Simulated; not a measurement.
Output of an unnamed-code run (abridged):

```
WARN dft: RAYON_NUM_THREADS=1 ignored (pool sized by the plan → 1); use --threads N
Pseudopotentials: kind: paw
Pseudopotential: Hf, paw, valence charge 26
Pseudopotential: N, paw, valence charge 5
Crystal: 14 atoms, lattice volume = 143.678 Å³
Basis set: ecut = 420.4159175005146 eV, 2779 PW (Γ), exchange–correlation on 80×80×80 points (8 copies of the dense FFT grid, shifted against one another)
Bands: 118, of which v1, the nominal top of the filled ones, is band 98 counted from 1 (97 counted from 0)
Symmetry: 24 space group operations
Space group: I-43d (ITA 220), of the structure as read, at distance tolerance 5.2e-5 Å
k-points: 16 of 216 (time reversal used)
Initial density: superposition of atomic densities (chi_scale 0.1, normalization cell, long waves kept (reshape's long-wave potential 0.00 eV rms))
Initial wavefunctions: pseudopotential atomic-orbital guess
Eigensolver: davidson
Functional: x = pbe(κ = 0.804, μ = 0.2195149727645171), c = pbe(β = 0.06672455060314922)
SCF iter   1: F=—  HF=-97427.322012 eV  |F-HF|=—  |Δ(HF+E_count)|=         —  Δρ=7.63e-2  dr2=7.25e0  ethr=3.10e-3  ⟨swp⟩=4.4  Hψ=4893  notcnv=0  defer=258
all-band conjugate gradients solve this SCF's bands
preconditioner: auto → Resta (q_TF=auto, 2.873 Å⁻¹)
SCF iter   2: F=—  HF=-97425.941821 eV  |F-HF|=—  |Δ(HF+E_count)|=    1.38e0  Δρ=3.71e-2  dr2=8.51e-1  ethr=3.10e-3  ⟨swp⟩=2.0  Hψ=3153  notcnv=0  defer=253
SCF iter   3: F=—  HF=-97425.911481 eV  |F-HF|=—  |Δ(HF+E_count)|=   3.03e-2  Δρ=1.70e-2  dr2=2.12e-1  ethr=4.34e-4  ⟨swp⟩=2.0  Hψ=1692  notcnv=0  defer=282
SCF iter   4: F=—  HF=-97425.923552 eV  |F-HF|=—  |Δ(HF+E_count)|=   1.21e-2  Δρ=2.69e-3  dr2=6.41e-3  ethr=1.08e-4  ⟨swp⟩=2.0  Hψ=2876  notcnv=0  defer=282
SCF iter   5: F=—  HF=-97425.911968 eV  |F-HF|=—  |Δ(HF+E_count)|=   1.16e-2  Δρ=1.73e-3  dr2=2.07e-3  ethr=3.27e-6  ⟨swp⟩=2.5  Hψ=3380  notcnv=0  defer=283
SCF iter   6: F=—  HF=-97425.913337 eV  |F-HF|=—  |Δ(HF+E_count)|=   1.37e-3  Δρ=2.27e-4  dr2=5.01e-5  ethr=1.06e-6  ⟨swp⟩=2.0  Hψ=3259  notcnv=0  defer=283
SCF iter   7: F=—  HF=-97425.913348 eV  |F-HF|=—  |Δ(HF+E_count)|=   1.06e-5  Δρ=7.29e-5  dr2=6.97e-6  ethr=2.56e-8  ⟨swp⟩=2.0  Hψ=3456  notcnv=0  defer=234
SCF iter   8: F=—  HF=-97425.913349 eV  |F-HF|=—  |Δ(HF+E_count)|=   1.01e-6  Δρ=2.02e-5  dr2=6.20e-7  ethr=3.56e-9  ⟨swp⟩=2.0  Hψ=3213  notcnv=0  defer=234
SCF iter   9: F=-97425.913349 eV  HF=-97425.913349 eV  |F-HF|=2.41e-8  |Δ(HF+E_count)|=   2.18e-8  Δρ=3.77e-6  dr2=1.70e-8  ethr=5.10e-11  ⟨swp⟩=12.1  Hψ=10811  notcnv=0
SCF 1 converged in 9 iterations: F = -97425.913349 eV  dr2 = 1.70e-8
SCF converged after 9 iterations
Free energy (F): -97425.913349 eV
Harris-Foulkes:  -97425.913349 eV  (|F-HF|=2.41e-8)
Internal energy: -97425.913349 eV  (E = F + TS)
E sigma→0 (E₀):  -97425.913349 eV
Fermi energy:    20.763028 eV
--- Per-component energies (eV) ---
  E_band       = 909.547701
  E_kinetic    = 3500.753433
  E_local      = -35630.365150  (includes V_loc(G=0)·N_el)
  E_nonlocal   = 656.243332
  E_hartree    = 17540.372321
  E_xc         = -2088.483142
  E_vxc        = -2150.814736  (∫ρ·V_xc dr)
  E_paw        = -47224.166205  (= ΣΔE_a)
  E_vpaw       = -547.024517  (= ΣTr[D̂ρ^β])
  E_aug_tail   = 0.006690  (compensation charges beyond the density's cutoff)
  E_ewald      = -34180.274628
  E_smearing   = -0.000000  (= −TS)
  E_closure    = -0.000000  (closes the sum)
  Σ components = -97425.913349   (vs F -97425.913349, Δ=0.00e0)
--- Forces (eV/Å), atoms counted from 1 ---
  atom   1  Hf     0.00000000    -0.00000000     0.00000000
  atom   2  Hf    -0.00000000     0.00000000    -0.00000000
  atom   3  Hf     0.00000000     0.00000000     0.00000000
  atom   4  Hf    -0.00000000     0.00000000    -0.00000000
  atom   5  Hf     0.00000000    -0.00000000     0.00000000
  atom   6  Hf     0.00000000     0.00000000    -0.00000000
  atom   7  N      0.21469135     0.21469135    -0.21469135
  atom   8  N      0.21469135    -0.21469135     0.21469135
  atom   9  N     -0.21469135    -0.21469135    -0.21469135
  atom  10  N     -0.21469135     0.21469135     0.21469135
  atom  11  N      0.21469135    -0.21469135     0.21469135
  atom  12  N      0.21469135     0.21469135    -0.21469135
  atom  13  N     -0.21469135     0.21469135     0.21469135
  atom  14  N     -0.21469135    -0.21469135    -0.21469135
  max |Σ_I F_I| component: 2.22e-16 eV/Å
--- Stress (GPa, compression-positive) ---
       18.538082      -0.000000       0.000000
        0.000000      18.538082       0.000000
        0.000000       0.000000      18.538082
  P = ⅓ Tr σ = 18.5381 GPa (185.381 kbar)
  The stress holds the Pulay correction. Without it, at fixed plane waves, as pw.x and ABINIT print it: P = 18.1324 GPa
--- Band table (eV; the first three rows and the last of 16) ---
  k-point 0: bands = ["-40.7049", "-40.6357", "-40.6357", "-40.6357", "-40.6104", "-40.6104", "-9.9060", "-9.9060", "-9.9060", "-9.8116", "-9.8116", "-9.8116", "-9.7675", "-9.3527", "-9.3527", "-9.3527", "-9.3167", "-9.3167", "-9.0887", "-9.0887", [...]
  k-point 1: bands = ["-40.6997", "-40.6386", "-40.6363", "-40.6361", "-40.6118", "-40.6104", "-9.9369", "-9.9275", "-9.8790", "-9.8544", "-9.7426", "-9.7386", "-9.6925", "-9.4640", "-9.4016", "-9.3502", "-9.2617", "-9.2194", "-9.1687", "-9.1249", [...]
  k-point 2: bands = ["-40.6855", "-40.6491", "-40.6374", "-40.6371", "-40.6130", "-40.6109", "-9.9462", "-9.9444", "-9.8321", "-9.8003", "-9.7374", "-9.6325", "-9.5558", "-9.5218", "-9.4328", "-9.3689", "-9.3356", "-9.2106", "-9.1972", "-9.1865", [...]
  k-point 15: bands = ["-40.6389", "-40.6389", "-40.6389", "-40.6389", "-40.6389", "-40.6389", "-9.7344", "-9.7344", "-9.7344", "-9.7344", "-9.7344", "-9.7344", "-9.6317", "-9.6317", "-9.2598", "-9.2598", "-9.2598", "-9.2598", "-9.2474", "-9.2474", [...]
```

The structure:

```xyz
14
Lattice="-3.2995 3.2995 3.2995 3.2995 -3.2995 3.2995 3.2995 3.2995 -3.2995" Properties=species:S:1:pos:R:3 pbc="T T T"
Hf    -1.6497     2.4746     3.2995
Hf     0.8249     3.2995     1.6497
Hf     1.6497     0.8249     3.2995
Hf     2.4746     3.2995    -1.6497
Hf     3.2995    -1.6497     2.4746
Hf     3.2995     1.6497     0.8249
N      0.4410     3.7405    -0.4410
N      2.0907     1.2087    -1.2087
N      2.8585     2.8585     2.8585
N      1.2087    -1.2087     2.0907
N      3.7405    -0.4410     0.4410
N     -1.2087     2.0907     1.2087
N     -0.4410     0.4410     3.7405
N      1.2087     1.2087     1.2087
```

Problem. What input produced this log?

Solution. Other spellings and defaults could give the same log, and not every line can be read from it. The input that was run (DFT, PBE, plane waves, PAW files):

Unnamed-code input:
```yaml
crystal:
  lattice:
    - [-3.299464, 3.299464, 3.299464]
    - [3.299464, -3.299464, 3.299464]
    - [3.299464, 3.299464, -3.299464]
  atoms:
    - { symbol: Hf, position: [0.875000, 0.250000, 0.125000] }
    - { symbol: Hf, position: [0.750000, 0.375000, 0.625000] }
    - { symbol: Hf, position: [0.625000, 0.750000, 0.375000] }
    - { symbol: Hf, position: [0.250000, 0.125000, 0.875000] }
    - { symbol: Hf, position: [0.125000, 0.875000, 0.250000] }
    - { symbol: Hf, position: [0.375000, 0.625000, 0.750000] }
    - { symbol: N, position: [0.500000, 0.000000, 0.633660] }
    - { symbol: N, position: [0.000000, 0.133660, 0.500000] }
    - { symbol: N, position: [0.866340, 0.866340, 0.866340] }
    - { symbol: N, position: [0.133660, 0.500000, 0.000000] }
    - { symbol: N, position: [0.000000, 0.633660, 0.500000] }
    - { symbol: N, position: [0.500000, 0.000000, 0.133660] }
    - { symbol: N, position: [0.633660, 0.500000, 0.000000] }
    - { symbol: N, position: [0.366340, 0.366340, 0.366340] }
basis:
  ecutwfc: 30.9 Ry
kpoints:
  mp_grid:
    grid: [6, 6, 6]
hamiltonian:
  xc: pbe
  pseudopotentials:
    paw: { folder: ./paw }
    kind: paw
scf:
  occupations:
    method: fixed
output:
  forces: true
  eigenvalues: true
  stress: true
```

The starting cell comes from a database of computed structures (which also holds hypothetical and non-ambient phases and stackings), without a prior relaxation at this level. Its lattice was rescaled by a random factor within 2.5 % of one. Spin-orbit coupling is off. With a pressure of about 19 GPa the cell is away from its equilibrium volume at this level. The unnamed code's pressure includes its estimate of the finite-basis (Pulay) stress.

The unnamed code is a quantum-chemistry and plane-wave program.
